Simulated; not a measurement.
CdCO3 (R-3c, No. 167), treated with r²SCAN (plane waves, PAW).

Numerical settings: plane-wave cutoff 560 eV, 8×8×8 k mesh, Fermi–Dirac smearing 0.01 eV, scalar-relativistic PAW data made under PBE.

Cell (measured lattice):

```cif
data_C6Cd6O18
_chemical_formula_sum 'Cd6 O18 C6'
_space_group_name_H-M_alt 'R-3c :H'
_space_group_IT_number 167
_space_group_name_Hall '-R 3 2"c'
_cell_length_a 4.92040
_cell_length_b 4.92040
_cell_length_c 16.29800
_cell_angle_alpha 90.000
_cell_angle_beta 90.000
_cell_angle_gamma 120.000
loop_
_atom_site_label
_atom_site_type_symbol
_atom_site_symmetry_multiplicity
_atom_site_Wyckoff_symbol
_atom_site_fract_x
_atom_site_fract_y
_atom_site_fract_z
_atom_site_occupancy
Cd1 Cd 6 b 0.00000 0.00000 0.00000 1
O1 O 18 e 0.26140 0.26140 0.25000 1
C1 C 6 a 0.00000 0.00000 0.25000 1
```
(The calculation used a cell of 10 atoms; values per cell refer to that cell.)

### Question
Give the computed band gap and smallest direct gap on the k points sampled.

### Answer

- band gap: 3.54 eV
- smallest direct gap on the k points sampled: 4.44 eV

Note: cell and atoms aren't relaxed at this level (largest force component 0.09 eV/Å, pressure 0.9 GPa).

Spin–orbit coupling is not included.

The result took roughly 90 core-seconds.
